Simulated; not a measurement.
```
CELL_PARAMETERS angstrom
      3.85458     0.00000     0.00000
      0.00000     3.85458     0.00000
      0.00000     0.00000     4.05384
ATOMIC_POSITIONS crystal
  Pb 0.00000 0.00000 0.05901
  Ti 0.50000 0.50000 0.52514
  O  0.00000 0.50000 0.45276
  O  0.50000 0.50000 0.96364
  O  0.50000 0.00000 0.45276
```

Relaxed-ion tensors in this frame from LDA density-functional theory (plane waves, PAW). Proper piezoelectric stress tensor e (C/m²):

```
0.00  0.00  0.00  0.00  6.53  0.00
0.00  0.00  0.00  6.53  0.00  0.00
1.87  1.87  5.16  0.00  0.00  0.00
```

Stiffness C (GPa):

```
 286   117  90.3   0.0   0.0   0.0
 117   286  90.3   0.0   0.0   0.0
90.3  90.3  92.0   0.0   0.0   0.0
 0.0   0.0   0.0  62.0   0.0   0.0
 0.0   0.0   0.0   0.0  62.0   0.0
 0.0   0.0   0.0   0.0   0.0   105
```

Spin-orbit coupling is not included. Pb is the large-site (A) cation and Ti the one bonded closest to the anions (B).

Task: Obtain the piezoelectric strain tensor d.

Result: d = e S with S = C⁻¹, in pC/N:

```
  0.0    0.0    0.0    0.0    105    0.0
  0.0    0.0    0.0    105    0.0    0.0
-14.2  -14.2   83.9    0.0    0.0    0.0
```
Away from Γ the polar cell without biaxial strain shows no imaginary mode on a 2×2×2 mesh.

The program is a code for electronic structure.
